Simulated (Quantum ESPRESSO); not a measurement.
A user runs Quantum ESPRESSO on Hf6Al16Pd7 (Fm-3m, 29 atoms in the cell) and asks whether the run is sound. The aim is a self-consistent single point with DFT, LDA (PZ), plane waves, GBRV 1.5 ultrasoft (LDA) pseudopotentials.

Cell that was meant: a = 8.6997 Å, b = 8.6997 Å, c = 8.6997 Å, α = 60.00°, β = 60.00°, γ = 60.00°.

Part of the input:

```fortran
   ecutrho = 320,
   occupations = 'smearing',
   smearing = 'mp',
   degauss = 0.3,
/
&ELECTRONS
   conv_thr = 1.0d-10,
```

Log, with long lists cut:

```
     G-vector sticks info
     --------------------
     sticks:   dense  smooth     PW     G-vecs:    dense   smooth      PW
   [... lines left out ...]
        k(    4) = (  -0.1666667  -1.1666667   0.1666667), wk =   0.4444444
        k(    5) = (  -0.5000000  -0.8333333  -0.1666667), wk =   0.4444444
        k(    6) = (   0.5000000  -0.5000000  -0.5000000), wk =   0.0740741

     Dense  grid:   303635 G-vectors     FFT dimensions: (  96,  96,  96)

     Smooth grid:   107299 G-vectors     FFT dimensions: (  72,  72,  72)

     Initial potential from superposition of free atoms

     starting charge     216.4649, renormalised to     232.0000

     negative rho (up, down):  1.235E+00 0.000E+00
     Self-consistent Calculation

     iteration #  1     ecut=    40.00 Ry     beta= 0.40

     negative rho (up, down):  1.147E+00 0.000E+00

     total energy              =   -2302.80038459 Ry
     estimated scf accuracy    <     311.31593505 Ry

     iteration #  2     ecut=    40.00 Ry     beta= 0.40

     negative rho (up, down):  1.147E+00 0.000E+00

     total energy              =   -2445.20953385 Ry
     estimated scf accuracy    <     267.35943787 Ry

     iteration #  3     ecut=    40.00 Ry     beta= 0.40

     negative rho (up, down):  1.167E+00 0.000E+00

     total energy              =   -2453.66338815 Ry
     estimated scf accuracy    <      62.09634222 Ry

   [... 14 blocks of this kind left out ...]

     iteration # 18     ecut=    40.00 Ry     beta= 0.40

     negative rho (up, down):  1.210E+00 0.000E+00

     total energy              =   -2450.80548726 Ry
     estimated scf accuracy    <          4.9E-09 Ry

     iteration # 19     ecut=    40.00 Ry     beta= 0.40

     negative rho (up, down):  1.210E+00 0.000E+00
     End of self-consistent calculation

   [... 15 lines left out ...]

   [... 15 lines left out ...]

     the Fermi energy is    12.9203 ev

!    total energy              =   -2450.80548726 Ry
     estimated scf accuracy    <          4.5E-11 Ry
     smearing contrib. (-TS)   =      -0.51387571 Ry
     internal energy E=F+TS    =   -2450.29161155 Ry

     convergence has been achieved in  19 iterations

     negative rho (up, down):  1.210E+00 0.000E+00

     Forces acting on atoms (cartesian axes, Ry/au):

     atom    1 type  1   force =     0.00000000    0.00000000    0.03574313
     atom    2 type  1   force =     0.00000000    0.00000000   -0.03574313
     atom    3 type  1   force =     0.00000000    0.03574313    0.00000000
   [... lines left out ...]
     Total force =     0.101103     Total SCF correction =     0.000011
   [... lines left out ...]

     negative rho (up, down):  1.210E+00 0.000E+00
          total   stress  (Ry/bohr**3)                   (kbar)     P=      -20.94
  -0.00014233  -0.00000000   0.00000000          -20.94       -0.00        0.00
  -0.00000000  -0.00014233   0.00000000           -0.00      -20.94        0.00
   0.00000000  -0.00000000  -0.00014233            0.00       -0.00      -20.94

   JOB DONE.
```

Question: Is this run sound? If not, what is wrong?

Answer: The run is not sound. The fault is a smearing width that is far too large. The width is read in Ry, so 0.3 means several electronvolts. Such a width moves electrons far across the Fermi level or the gap, and the free energy and its derivatives carry a large smearing term. To fix it, use a width small against the gap or band features. The run converged in 19 iterations without an error; against the sound input the free energy goes up by 55.9 meV/atom, the pressure goes from -4.89 to -2.09 GPa and the largest force goes from 0.227 to 0.919 eV/Å. The full log also holds: “c_bands:  1 eigenvalues not converged”.

The sound input it was made from differs as follows (other fixes are possible):
```diff
-   degauss = 0.3,
+   degauss = 0.0099958,
```

With that input, the run converged in 20 iterations: free energy E − TS -33346.5272 eV; Fermi level (on the code's own zero) 12.97 eV; pressure -4.89 GPa; largest force (vector length) 0.227 eV/Å (DFT, LDA (PZ), plane waves, GBRV 1.5 ultrasoft (LDA) pseudopotentials).

On the sound input: the starting cell comes from a database of computed structures (which also holds hypothetical and non-ambient phases and stackings), without a prior relaxation at this level. Spin-orbit coupling is off. Spin polarisation is off. With a pressure of about -5 GPa the cell is away from its equilibrium volume at this level.
